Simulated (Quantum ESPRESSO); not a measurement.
**Parameter sweep on BaO3 (Pmc2_1, 8 atoms in the cell)**

```xyz
8
Lattice="3.5569 0.0000 0.0000 0.0000 5.2826 0.0000 0.0000 0.0000 7.7083" Properties=species:S:1:pos:R:3 pbc="T T T"
Ba     1.7784     1.7417     7.5834
Ba     1.7784     3.5409     3.7293
O      1.7784     0.8623     4.8120
O      1.7784     4.4203     0.9579
O      0.0000     4.7018     0.5081
O      0.0000     0.5808     4.3622
O      0.0000     2.3011     1.9565
O      0.0000     2.9815     5.8107
```

Base run A: Quantum ESPRESSO with PBEsol, GBRV 1.5 ultrasoft (PBESOL) pseudopotentials, self-consistent single point without spin polarisation (all runs; magnetic states, which partly filled oxygen levels could favour, were not tried).

Its settings: ecutwfc = 40 Ry; ecutrho = 200 Ry; occupations = smearing; smearing = gaussian; degauss = 0.0073499 Ry; potentials = {Ba: ba_pbesol_v1.uspp.F.UPF, O: o_pbesol_v1.2.uspp.F.UPF}; K_POINTS = automatic 7 4 3 0 0 0; conv_thr = 1e-10 Ry.

The starting cell comes from a database of computed structures (which also holds hypothetical and non-ambient phases and stackings), without a prior relaxation at this level. Its lattice was rescaled by a random factor within 2.5 % of one. In the base run, with a pressure of about -10 GPa the cell is away from its equilibrium volume at this level. The run gives no clean gap (levels at the Fermi energy touch, overlap or are partly filled at this smearing), which alone does not show that the compound is a metal.

A dash stands where there is no value to compare (another energy zero or no entropy term, no result, no spin, no clean gap, or a mesh too coarse for one). 

```tsv
run	change	pressure (GPa)	largest force (eV/Å)	dispersion energy (eV/atom)
A	base	-10.02	0.505	–
B	vdw_corr: default → grimme-d3; dftd3_version: default → 3; dftd3_threebody: default → false [PBEsol-D3(0)]	-10.62	0.490	-0.071
C	vdw_corr: default → grimme-d3; dftd3_version: default → 4; dftd3_threebody: default → false [PBEsol-D3(BJ)]	-11.11	0.508	-0.124
D	vdw_corr: default → grimme-d3; dftd3_version: default → 4; dftd3_threebody: default → true [PBEsol-D3(BJ) with three-body term]	-11.02	0.508	-0.119
```

Run D against A: The pressure goes from -10.02 to -11.02 GPa and the largest force hardly changes (0.505 to 0.508 eV/Å).

Run C against A: The pressure goes from -10.02 to -11.11 GPa and the largest force moves little (0.505 to 0.508 eV/Å).
